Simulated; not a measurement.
A user runs the unnamed code on LaNbO4 (I4_1/a, 12 atoms in the cell) and asks whether the run is sound. The aim is a self-consistent single point with DFT, PBEsol, plane waves, default PAW files made with PBE.

Cell that was meant: a = 7.0157 Å, b = 7.0157 Å, c = 7.0157 Å, α = 134.43°, β = 134.43°, γ = 66.42°.

Part of the input:

Unnamed-code input:
```yaml
    - { symbol: O, position: [0.15910000, 0.75510000, 0.08420000] }
    - { symbol: La, position: [0.50000000, 0.50000000, 0.00000000] }
    - { symbol: La, position: [0.25000000, 0.75000000, 0.50000000] }
basis:
  ecutrho_ratio: 2
kpoints:
  mp_grid: { grid: [6, 6, 6], shift: [0.5, 0.5, 0.5] }
hamiltonian:
```

Output, abridged:

```
WARN basis.ecutwfc = 420 eV, the default
   [... lines left out ...]
PAW frozen core: La, regenerated for the run's functional, and the local potential with it
Initial density: superposition of atomic densities (neutral atoms: chi_scale 0, normalization atom), corrected by the library's trained network
Initial wavefunctions: pseudopotential atomic-orbital guess
Eigensolver: davidson
Functional: x = pbesol(κ = 0.804, μ = 0.12345679012345678), c = pbesol(β = 0.046)
SCF iter   1: F=—  HF=-25818.144598 eV  |F-HF|=—  |Δ(HF+E_count)|=         —  Δρ=1.62e-2  dr2=4.05e-1  ethr=1.77e-3  ⟨swp⟩=5.4  Hψ=7989  notcnv=0
all-band conjugate gradients solve this SCF's bands
preconditioner: auto → Resta (q_TF=auto, 2.472 Å⁻¹)
SCF iter   2: F=—  HF=-25818.066766 eV  |F-HF|=—  |Δ(HF+E_count)|=   7.78e-2  Δρ=5.53e-3  dr2=4.85e-2  ethr=4.22e-4  ⟨swp⟩=2.3  Hψ=3906  notcnv=0  defer=272
   [... lines left out ...]
SCF iter   5: F=—  HF=-25818.058296 eV  |F-HF|=—  |Δ(HF+E_count)|=   8.45e-5  Δρ=6.70e-5  dr2=1.19e-5  ethr=1.84e-7  ⟨swp⟩=2.0  Hψ=2710  notcnv=0  defer=272
SCF iter   6: F=—  HF=-25818.058346 eV  |F-HF|=—  |Δ(HF+E_count)|=   5.01e-5  Δρ=2.21e-5  dr2=1.04e-6  ethr=1.24e-8  ⟨swp⟩=2.3  Hψ=3798  notcnv=0  defer=272
SCF iter   7: F=-25818.058347 eV  HF=-25818.058347 eV  |F-HF|=6.57e-8  |Δ(HF+E_count)|=   1.32e-6  Δρ=4.75e-6  dr2=4.52e-8  ethr=1.04e-10  ⟨swp⟩=14.4  Hψ=12435  notcnv=0
SCF 1 converged in 7 iterations: F = -25818.058347 eV  dr2 = 4.52e-8
Free energy (F): -25818.058347 eV
Internal energy: -25818.058347 eV  (E = F + TS)
E sigma→0 (E₀):  -25818.058347 eV
Fermi energy:    10.221629 eV
--- Forces (eV/Å), atoms counted from 1 ---
  atom   1  Nb    -0.00000000    -0.00000000     0.00000000
  atom   2  Nb     0.00000000    -0.00000000     0.00000000
  atom   3  O      0.01641115    -0.04588425    -0.03159546
  atom   4  O      0.04588425     0.01641115    -0.03159546
  atom   5  O     -0.01641115     0.04588425    -0.03159546
  atom   6  O     -0.04588425    -0.01641115    -0.03159546
  atom   7  O     -0.01641115     0.04588425     0.03159546
  atom   8  O     -0.04588425    -0.01641115     0.03159546
   [... lines left out ...]
  P = ⅓ Tr σ = -4.6633 GPa (-46.633 kbar)
  The stress holds the Pulay correction, which leaves out the density cutoff's part. Without it, at fixed plane waves, as pw.x and ABINIT print it …
   [... lines left out ...]
```

Problem. Is anything amiss in this input, and did it matter?

Solution. The run is not sound. The fault is a density cutoff or grid that is too coarse. The charge density holds wave vectors up to twice those of the orbitals (four times the energy cutoff), and augmentation charges need more still. To fix it, restore the density cutoff. The run converged in 7 iterations without an error; against the sound input the free energy drops by 3.0 meV/atom, the pressure goes from -5.13 to -4.66 GPa, the largest force goes from 0.050 to 0.058 eV/Å and the gap on the mesh stays at 4.132 eV. The full log also holds (shortened here): “WARN basis.ecutrho_ratio = 2 (ecutrho = 840 eV) is below the records' recommended cutoff”. At a fixed set of plane waves, without the program's Pulay estimate, the pressure is -5.26 GPa against -5.71 GPa.

An input that runs soundly differs in these lines (not the only fix; some lines may just follow from the change or write a value another way):
```diff
-basis:
-  ecutrho_ratio: 2
```

With that input, the run converged in 7 iterations: free energy E − TS (on the zero of these files) -25818.0228 eV; top of the valence band (on the code's own zero) 8.15 eV; gap on the k-point mesh 4.13 eV; pressure -5.13 GPa; largest force (vector length) 0.050 eV/Å (DFT, PBEsol, plane waves, default PAW files made with PBE).

On the sound input: the starting cell comes from a database of published, mostly measured structures (it also holds non-ambient and calculated ones), without a prior relaxation at this level. Its lattice was rescaled by a random factor within 2.5 % of one. With a pressure of about -5 GPa the cell is away from its equilibrium volume at this level. The unnamed code's pressure includes its estimate of the finite-basis (Pulay) stress. Without the estimate this run gives -5.71 GPa. The shifted mesh does not hold Γ, so a gap read on it misses any band edge there.
